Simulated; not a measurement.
Base system: HfO$_{2}$ in the fluorite structure (space group Fm-3m, No. 225; a = 5.0976 Å). Axes: x, y, z lie along the cube axes.

Structures relaxed with PBE (PAW; 420 eV plane waves; without spin-orbit coupling).

Base:

Simulated powder pattern, Cu Kα1, λ = 1.54056 Å (kinematic, ideal powder, no thermal factors, no anomalous dispersion; the 14 strongest lines at most, above 2 %, up to 2θ = 90°):

| 2θ (°) | I/Imax (%) | hkl |
|---|---|---|
| 30.35 | 100 | (111) |
| 35.18 | 34 | (200) |
| 50.60 | 51 | (220) |
| 60.15 | 45 | (311) |
| 63.13 | 9.7 | (222) |
| 74.38 | 7.8 | (400) |
| 82.40 | 19 | (331) |
| 85.03 | 14 | (420) |

Perturbation: the cell is compressed by 2.50 % along z with no lateral relaxation; the atoms relax in the strained cell.

**Question.** Where do the lines fall after the change?

**Answer.** 
Simulated powder pattern, Cu Kα1, λ = 1.54056 Å (kinematic, ideal powder, no thermal factors, no anomalous dispersion; the 14 strongest lines at most, above 2 %, up to 2θ = 90°):

```tsv
2θ (°)	I/Imax (%)	hkl
30.61	100	(111)
35.18	23	(200)
36.11	11	(002)
50.60	17	(220)
51.30	33	(202)
60.31	31	(311)
61.55	14	(113)
63.74	9.6	(222)
74.38	5.3	(400)
82.53	6.5	(331)
83.63	13	(313)
85.03	4.7	(420)
85.57	4.6	(402)
87.21	4.5	(204)
```

The indices refer to the base's conventional cell; one index is shown for lines that coincide. The space group is now I4/mmm (No. 139).

Stability against distortions was not tested. This is not the structure that HfO2 has at room temperature and ambient pressure.
